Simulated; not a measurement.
## The (111) surface of ceria in its 1x1 cell (cut with top plane O, bottom plane O), outermost plane spacing 0.79 Å in the ideal cut

These are r2SCAN, at the PBE geometry (plane waves to 500 eV, PAW) values and carry that method's errors.

Set-up: 12 atoms, Ce4O8, 11.0 Å thick at the start; mesh 8x8x1; 0.025 eV smearing; dipole correction on; single point; on the structure that PBE left under its start's symmetry; no spin, no spin-orbit, no U.

```yaml
surface energy (mean of both faces): 56 meV/Å^2
ionisation potential (bulk valence edge below the top vacuum level): 6.68 eV
electron affinity (the ionisation potential less the bulk band gap): 4.53 eV
gap_of_the_slab_on_its_k_mesh: 2.10 eV
highest_filled_level_below_the_top_vacuum_level: 6.59 eV
cost: roughly 2.2 core-minutes
```
